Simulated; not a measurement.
Base system: RbVF$_{3}$ in the cubic perovskite structure (space group Pm-3m, No. 221; a = 4.1873 Å; ferromagnetic).

Level of theory: PBEsol+U (U_eff on d states: V 3.25 eV), scalar-relativistic without spin-orbit coupling.

Before the change:

```
Item                    Value
--------------  -------------
Band gap              2.55 eV
Magnetic state  ferromagnetic
```

Modification: the moments of neighbouring V atoms start antiparallel in a 10-atom cell (cell doubled with q = (1/2, 1/2, 1/2) in the reciprocal basis of the base), and the cell is relaxed again.

Starting cell:

```
RbVF3
1.0
   -4.18733    -4.18733     0.00000
   -4.18733     0.00000    -4.18733
    0.00000    -4.18733    -4.18733
Rb V F
2 2 6
Direct
  0.00000   0.00000   0.00000
  0.50000   0.50000   0.50000
  0.75000   0.75000   0.75000
  0.25000   0.25000   0.25000
  0.00000   0.00000   0.50000
  0.50000   0.50000   0.00000
  0.00000   0.50000   0.00000
  0.50000   0.00000   0.50000
  0.50000   0.00000   0.00000
  0.00000   0.50000   0.50000
```

The run started spin-polarised.

Question: Predict the new band gap, energy relative to the base, gap character and magnetic state.

Answer: The band gap goes up by 0.746 eV (2.55 eV → 3.29 eV); the energy decreases by 6 meV/atom; the gap character (in this cell's own zone, which can be folded) comes out as indirect, X → Γ; the magnetic state goes from ferromagnetic to antiferromagnetic (G-type; moments cancel).

The magnetic state is the one reached from the starting moments; the real material's order can differ, and small cells can't hold many antiferromagnetic ones. Whether these cells are dynamically stable was not tested. In the antiferromagnetic cell both spin channels have the same gap. Many cubic perovskites are stable only at high temperature; tilts and polar distortions were not tested. The U values are a database's picks, fitted on other projectors than the ortho-atomic ones used here.
